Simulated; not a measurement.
The starting structures come from a database of crystals and need not be the phases stable at ambient conditions.

 Where the default PAW files enter, the runs use the earlier of the program's two default sets.

## Evanescent states of GaS (P6_3/mmc, not sure to be the ambient phase, 8 atoms a cell, 21.6 Å³ an atom) along the normal of (111)

Method: PBEsol (plane waves, PAW).

The gap is the functional's own, uncorrected, and κ follows it; spin-orbit coupling is left out. Mid-gap values are interpolated between the computed energies.

Energies count from the valence-band top; κ is the least over a 6×2 mesh across the current.

| E (eV) | κ (1/Å) | where |
|---|---|---|
| 0.04 | 0.148 | Γ |
| 0.14 | 0.171 | Γ |
| 0.23 | 0.173 | Γ |
| 0.32 | 0.173 | Γ |
| 0.41 | ? | Γ |
| 0.49 | ? | Γ |
| 0.58 | ? | Γ |
| 0.68 | ? | Γ |
| 0.77 | ? | Γ |
| 0.85 | ? | Γ |
| 0.94 | ? | Γ |
| 1.03 | ? | Γ |
| 1.12 | 0.127 | Γ |
| 1.22 | 0.115 | off Γ |
| 1.30 | 0.091 | off Γ |
| 1.40 | 0.055 | off Γ |

Question: Fill in the missing entries.

Answer: 
- 0.41, κ (1/Å): 0.172
- 0.49, κ (1/Å): 0.169
- 0.58, κ (1/Å): 0.166
- 0.68, κ (1/Å): 0.162
- 0.77, κ (1/Å): 0.158
- 0.85, κ (1/Å): 0.152
- 0.94, κ (1/Å): 0.145
- 1.03, κ (1/Å): 0.137
